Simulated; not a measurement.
## MgSe with two functionals

Base system: MgSe in the wurtzite structure (space group P6_3mc, No. 186; a = 4.257 Å, c = 6.864 Å; a cell from a computed database, its experimental status unchecked).

(Cell as relaxed with PBE.)

Levels (PAW, earlier PAW set): PBE (420 eV, no SOC); r2SCAN (500 eV, no SOC).

Each level relaxes its own structure.

```csv
quantity,PBE,r2SCAN
volume per atom,26.93 Å³,26.31 Å³
lattice parameter a,4.257 Å,4.223 Å
lattice parameter c,6.864 Å,6.815 Å
band gap,2.55 eV,3.35 eV
gap character,direct at Γ,direct at Γ
electron mass,"0.18 mₑ along c, 0.20 mₑ across","0.21 mₑ along c, 0.22 mₑ across"
```

PBE's volume per atom lies 0.62 Å³ above r2SCAN's (2.4 %); PBE's lattice parameter a lies 0.0345 Å above r2SCAN's (0.8 %); PBE's lattice parameter c lies 0.0484 Å above r2SCAN's (0.7 %); PBE's band gap lies 0.80 eV below r2SCAN's; the two agree on the gap character. Neither level is exact; r2SCAN is the comparison here, not a measurement.

Masses are band curvatures over ±0.01 Å⁻¹ around the edge. No phonon test of stability was made. This is not the structure that MgSe has at room temperature and ambient pressure.
